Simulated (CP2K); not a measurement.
CP2K run on CsH (Fm-3m, 4 atoms in the cell): self-consistent single point.

Level of theory: LDA (Pade form), GPW, DZVP-MOLOPT-SR-GTH basis, GTH-PADE potentials (GTH_POTENTIALS) (CP2K 2026.2).

The change in words: 1 x 1 x 2 supercell, mesh divided and rounded up; ADDED_MOS: 4 → 5; KPOINTS/SCHEME: MONKHORST-PACK 5 5 5 → MONKHORST-PACK 5 5 3. Reference geometry:
```xyz
2
Lattice="4.5085 0.0000 0.0000 2.2543 3.9045 0.0000 2.2543 1.3015 3.6812" Properties=species:S:1:pos:R:3 pbc="T T T"
Cs     0.0000     0.0000     0.0000
H      4.5085     2.6030     1.8406
```

Reference input (self-consistent single point, DFT LDA (Pade form), GPW, DZVP-MOLOPT-SR-GTH basis, GTH-PADE potentials (GTH_POTENTIALS)): CUTOFF = 500 Ry; REL_CUTOFF = 50 Ry; SMEAR/METHOD = GAUSSIAN; SIGMA = 0.1 eV; KPOINTS/SCHEME = MONKHORST-PACK 5 5 5; XC_FUNCTIONAL = PADE; Cs/BASIS_SET = DZVP-MOLOPT-SR-GTH-q9; Cs/POTENTIAL = GTH-PADE-q9; H/BASIS_SET = DZVP-MOLOPT-SR-GTH-q1; H/POTENTIAL = GTH-PADE-q1; METHOD = GPW; EPS_DEFAULT = 1e-11. This run's input differs from it in these lines:

```diff
@@ -24,3 +24,3 @@
       MAX_SCF 100
-      ADDED_MOS 4
+      ADDED_MOS 5
       &DIAGONALIZATION
@@ -40,3 +40,3 @@
     &KPOINTS
-      SCHEME MONKHORST-PACK 5 5 5
+      SCHEME MONKHORST-PACK 5 5 3
     &END KPOINTS
@@ -65,3 +65,3 @@
       B 2.25425600 3.90448700 0.00000000
-      C 2.25425600 1.30149600 3.68118500
+      C 4.50851300 2.60299100 7.36237100
       PERIODIC XYZ
@@ -71,3 +71,5 @@
       Cs       0.00000000     0.00000000     0.00000000
-      H        0.50000000     0.50000000     0.50000000
+      Cs       0.00000000     0.00000000     0.50000000
+      H        0.50000000     0.50000000     0.25000000
+      H        0.50000000     0.50000000     0.75000000
     &END COORD
```

Output, abridged:

```
 SCF WAVEFUNCTION OPTIMIZATION

  Step     Update method      Time    Convergence         Total energy    Change
     1 NoMix/Diag. 0.30E+00      -     2.17037888       -41.5118896557 -4.15E+01
     2 Broy./Diag. 0.30E+00      -     0.01160191       -41.8174344846 -3.06E-01
     3 Broy./Diag. 0.30E+00      -     0.05231360       -41.6286792453  1.89E-01
     4 Broy./Diag. 0.30E+00      -     0.02118907       -41.5663696917  6.23E-02
     5 Broy./Diag. 0.30E+00      -     0.01296824       -41.5502747440  1.61E-02
     6 Broy./Diag. 0.30E+00      -     0.00094001       -41.5468968649  3.38E-03
   [... 5 lines left out ...]
    12 Broy./Diag. 0.30E+00      -     0.00001481       -41.5426097606  8.63E-05
    13 Broy./Diag. 0.30E+00      -     0.00001416       -41.5425637903  4.60E-05
    14 Broy./Diag. 0.30E+00      -     0.00000396       -41.5425651222 -1.33E-06
    15 Broy./Diag. 0.30E+00      -     0.00000083       -41.5425694421 -4.32E-06
  *** SCF run converged in    15 steps ***

  Overlap energy of the core charge distribution:               0.00000000000000
  Self energy of the core charge distribution:                -87.44938544990224
  Core Hamiltonian energy:                                     17.26357596174143
  Hartree energy:                                              35.57929380034955
  Exchange-correlation energy:                                 -6.93605375430656
  Smearing free energy correction:                             -0.00000000000000
  Fermi energy:                                                 0.12686617774631

  Total energy:                                               -41.54256944211781
  Total energy (extrapolated to sigma->0):                    -41.54256944211781

                     Mulliken Population Analysis

   [... lines left out ...]

 STRESS| Analytical stress tensor [bar]
 STRESS|                        x                   y                   z
 STRESS|      x       -5.92719623894E+03   2.53987954268E+02  -6.17555489538E+02
 STRESS|      y        2.53987954268E+02  -6.22014033728E+03  -3.55881423272E+02
 STRESS|      z       -6.17555489538E+02  -3.55881423272E+02  -7.56434755963E+03
 STRESS| 1/3 Trace                                            -6.57056137862E+03
```

The run converged in 15 iterations. Against the reference run the free energy falls by 18.1 meV/atom, the pressure goes from -0.50 to -0.66 GPa and the gap on the mesh goes from 2.432 to 1.688 eV. Both cells describe the same crystal, so these shifts are numerical, not physical: 5 5 3 in the doubled cell doesn't sample the same k-points as 5 5 5 in the primitive one, and the unequal diagonal stresses of a cubic crystal show the same artefact.

The starting cell comes from a database of published, mostly measured structures (it also holds non-ambient and calculated ones), without a prior relaxation at this level. Values carry the incompleteness of an atom-centred basis.

Cost on one core of a shared machine: roughly 50 s.
